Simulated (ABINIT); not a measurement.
## ABINIT run on InSe (P-6m2, 8 atoms in the cell): self-consistent single point

Computed with LDA (PW92), norm-conserving pseudopotentials (PseudoDojo nc-sr-04 LDA standard) (plane waves; ABINIT).

The input file:

```
# InSe, PseudoDojo nc-sr-04 LDA standard
pp_dirpath "./"
pseudos "In.upf, Se.upf"
acell 3*1.0
rprim
         7.6483456751   -0.0000001019    0.0000000000
        -3.8241727493    6.6236617025    0.0000000000
         0.0000000000    0.0000000000   34.1134493853
natom 8
ntypat 2
znucl 49 34
typat 1 1 1 1 2 2 2 2
xred
         0.0000000000    0.0000000000    0.5773900000
         0.0000000000    0.0000000000    0.4226100000
         0.3333333333    0.6666666667    0.9226100000
         0.3333333333    0.6666666667    0.0773900000
         0.6666666667    0.3333333333    0.8530000000
         0.6666666667    0.3333333333    0.1470000000
         0.3333333333    0.6666666667    0.6470200000
         0.3333333333    0.6666666667    0.3529800000
ecut 43
ixc 7
occopt 3
tsmear 0.00036749
nband 72
kptopt 1
ngkpt 5 5 1
nshiftk 1
shiftk 0 0 0
nstep 60
tolvrs 1.0e-11
prtwf 0
prtden 0
enunit 1
```

Output (repeated stretches shortened):

```
 Symmetries : space group P-6 m 2 (#187); Bravais hP (primitive hexag.)

 -outvars: echo values of preprocessed input variables --------
            acell      1.0000000000E+00  1.0000000000E+00  1.0000000000E+00 Bohr
             ecut      4.30000000E+01 Hartree
           enunit           1
              ixc           7
         kptrlatt        5    0    0      0    5    0      0    0    1
          kptrlen      3.41134494E+01
            natom           8
            nband          72
            ngfft          48      48     216
             nkpt           5
            nstep          60
             nsym          12
           ntypat           2
           occopt           3
            rprim      7.6483456751E+00 -1.0190000000E-07  0.0000000000E+00
                      -3.8241727493E+00  6.6236617025E+00  0.0000000000E+00
                       0.0000000000E+00  0.0000000000E+00  3.4113449385E+01
          spgroup         187
           tolvrs      1.00000000E-11
           tsmear      3.67490000E-04 Hartree
            typat      1  1  1  1  2  2  2  2
             xred      0.0000000000E+00  0.0000000000E+00  5.7739000000E-01
                       0.0000000000E+00  0.0000000000E+00  4.2261000000E-01
                       3.3333333333E-01  6.6666666667E-01  9.2261000000E-01
                       3.3333333333E-01  6.6666666667E-01  7.7390000000E-02
                       6.6666666667E-01  3.3333333333E-01  8.5300000000E-01
                       6.6666666667E-01  3.3333333333E-01  1.4700000000E-01
                       3.3333333333E-01  6.6666666667E-01  6.4702000000E-01
                       3.3333333333E-01  6.6666666667E-01  3.5298000000E-01
            znucl       49.00000   34.00000

== DATASET  1 ==================================================================

 Exchange-correlation functional for the present dataset will be:
  LDA: Perdew-Wang 92 LSD fit to Ceperley-Alder data - ixc=7
 Citation for XC functional:
  J.P.Perdew and Y.Wang, PRB 45, 13244 (1992)

 Real(R)+Recip(G) space primitive vectors, cartesian coordinates (Bohr,Bohr^-1):
 R(1)=  7.6483457 -0.0000001  0.0000000  G(1)=  0.1307472  0.0754869  0.0000000
 R(2)= -3.8241727  6.6236617  0.0000000  G(2)=  0.0000000  0.1509739  0.0000000
 R(3)=  0.0000000  0.0000000 34.1134494  G(3)=  0.0000000  0.0000000  0.0293140
 Unit cell volume ucvol=  1.7281892E+03 bohr^3
 Angles (23,13,12)=  9.00000000E+01  9.00000000E+01  1.20000000E+02 degrees

 getcut: wavevector=  0.0000  0.0000  0.0000  ngfft=  48  48 216
         ecut(hartree)=     43.000   => boxcut(ratio)=   2.12605

12 -1012 2 -1 1894                            pspcod,pspxc,lmax,lloc,mmax
     nproj     2     2     2

12 -1012 2 -1 1198                            pspcod,pspxc,lmax,lloc,mmax
     nproj     2     2     2

   2.48795124E+04                                ecore*ucvol(ha*bohr**3)

_setup2: Arith. and geom. avg. npw (full set) are   23279.240   23279.235

--- !BeginCycle
solver: {iscf: 7, nstep: 60, nline: 4, wfoptalg: 0, }
tolerances: {tolvrs: 1.00E-11, }
...

     iter   Etot(hartree)      deltaE(h)  residm     vres2
 ETOT  1  -743.60994119648    -7.436E+02 1.426E+00 3.312E+03
 ETOT  2  -749.78452657732    -6.175E+00 1.823E-02 7.960E+02
 ETOT  3  -749.84626000441    -6.173E-02 1.900E-02 8.844E+01
 ETOT  4  -749.85021818771    -3.958E-03 3.824E-03 1.089E+01
 ETOT  5  -749.85076489647    -5.467E-04 2.646E-03 5.736E-01
 ETOT  6  -749.85079124507    -2.635E-05 1.145E-03 2.493E-02
   [... 8 lines left out ...]
 ETOT 15  -749.85079257309     6.480E-12 3.845E-05 6.136E-08
 ETOT 16  -749.85079257306     2.956E-11 3.096E-05 1.085E-09
 ETOT 17  -749.85079257312    -6.150E-11 2.169E-05 5.292E-11
 ETOT 18  -749.85079257311     1.626E-11 1.727E-05 1.114E-11
 ETOT 19  -749.85079257314    -3.240E-11 1.494E-05 1.747E-12

 At SCF step   19       vres2   =  1.75E-12 < tolvrs=  1.00E-11 =>converged.

 Cartesian components of stress tensor (hartree/bohr^3)
  sigma(1 1)=  7.69285476E-05  sigma(3 2)=  0.00000000E+00
  sigma(2 2)=  7.69285476E-05  sigma(3 1)=  0.00000000E+00
  sigma(3 3)=  7.43286124E-05  sigma(2 1)= -2.55241449E-15

 ----iterations are completed or convergence reached----

 reduced coordinates (array xred) for    8 atoms
       0.000000000000      0.000000000000      0.577390000000
       0.000000000000      0.000000000000      0.422610000000
       0.333333333333      0.666666666667      0.922610000000
       0.333333333333      0.666666666667      0.077390000000
       0.666666666667      0.333333333333      0.853000000000
       0.666666666667      0.333333333333      0.147000000000
       0.333333333333      0.666666666667      0.647020000000
       0.333333333333      0.666666666667      0.352980000000
 cartesian forces (eV/Angstrom) at end:
    1     -0.00000000000000    -0.00000000000000    -0.02237303414975
    2     -0.00000000000000    -0.00000000000000     0.02237303414975
    3     -0.00000000000000    -0.00000000000000     0.02513920037757
    4      0.00000000000000     0.00000000000000    -0.02513920037757
    5      0.00000000000000     0.00000000000000     0.16265055799851
    6     -0.00000000000000    -0.00000000000000    -0.16265055799851
    7      0.00000000000000     0.00000000000000    -0.16287527570859
    8      0.00000000000000     0.00000000000000     0.16287527570859
 frms,max,avg= 6.7154109E-02 1.6287528E-01   0.000E+00  0.000E+00  0.000E+00 e/A
 length scales=  1.000000000000  1.000000000000  1.000000000000 bohr
              =  0.529177208590  0.529177208590  0.529177208590 angstroms
 Fermi (or HOMO) energy (eV) =   2.82482   Average Vxc (eV)=  -9.23748
 Eigenvalues (   eV  ) for nkpt=   5  k points:
 kpt#   1, nband= 72, wtk=  0.04000, kpt=  0.0000  0.0000  0.0000 (reduced coord)
 -44.81412  -44.81412  -44.81412  -44.81412  -44.80832  -44.80832  -44.80832  -44.80832
 -44.76257  -44.76257  -44.76257  -44.76257  -44.75647  -44.75647  -44.75647  -44.75647
 -44.74471  -44.74471  -44.73850  -44.73850  -11.93703  -11.93099  -11.73490  -11.73490
 -11.72899  -11.72899  -11.63729  -11.63729  -11.63147  -11.63147  -11.63145  -11.63145
 -11.62556  -11.62556  -11.46981  -11.46981  -11.46965  -11.46386  -11.46386  -11.46332
 -10.56593  -10.49072  -10.41845  -10.34033   -3.35740   -3.21304   -1.18896   -0.74347
   1.51692    1.51692    1.56469    1.56469    1.56606    1.59557    1.59557    1.64566
   1.64566    2.57944    3.07097    3.92816    4.62242    4.67164    6.96289    6.96289
   6.99437    6.99437    8.20305    8.20305    8.25277    8.25277    8.28356    8.38518
 prteigrs : prtvol=0 or 1, do not print more k-points.

--- !EnergyTerms
comment             : Components of total free energy in Hartree
kinetic             :  4.79955181472702E+02
hartree             :  2.46419503205869E+02
xc                  : -1.74252884730756E+02
Ewald energy        : -3.71232972001640E+02
psp_core            :  1.43962898433776E+01
local_psp           : -6.82372237678478E+02
non_local_psp       : -2.62763672684213E+02
internal            : -7.49850792573138E+02
'-kT*entropy'       : -2.99177083838186E-14
total_energy        : -7.49850792573138E+02
total_energy_eV     : -2.04044777544329E+04
band_energy         : -8.61716453324083E+01
...

-Cartesian components of stress tensor (GPa)         [Pressure= -2.2378E+00 GPa]
- sigma(1 1)=  2.26331563E+00  sigma(3 2)=  0.00000000E+00
- sigma(2 2)=  2.26331563E+00  sigma(3 1)=  0.00000000E+00
- sigma(3 3)=  2.18682291E+00  sigma(2 1)= -7.50946142E-11

 Calculation completed.
```

The run converged in 19 iterations.

The starting cell comes from a database of computed structures (which also holds hypothetical and non-ambient phases and stackings), without a prior relaxation at this level.

Cost on one core of a shared machine: roughly 10 min.
